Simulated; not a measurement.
Consider the following.

```xyz
2
Lattice="-0.0812 2.9002 2.9002 2.9002 -0.0812 2.9002 2.9002 2.9002 -0.0812" Properties=species:S:1:pos:R:3 pbc="T T T"
Ge     0.0000     0.0000     0.0000
Te     2.8596     2.8596     2.8596
```

Method: PBEsol with spin-orbit coupling, rigid bands (plane waves, PAW). Condition of this run: uniaxial stress along [111] of 2 GPa (compression positive) (the target of the relaxation). How the cell was made: cell and atoms relaxed with PBEsol, then loaded as said. This is the centrosymmetric rocksalt-type phase, strained along [111], not the polar rhombohedral ground state of GeTe.

### Question
Is this a good metal at this level?

### Answer
No. No gap is resolved, and few carriers conduct, as in a semimetal or a zero-gap semiconductor. N(E_F) = 0.081 states/eV a cell at 300 K and the Drude plasma energy along each Cartesian axis is 1.17 eV, against 9 to 13 eV for Cu, Ag and Al at such levels.
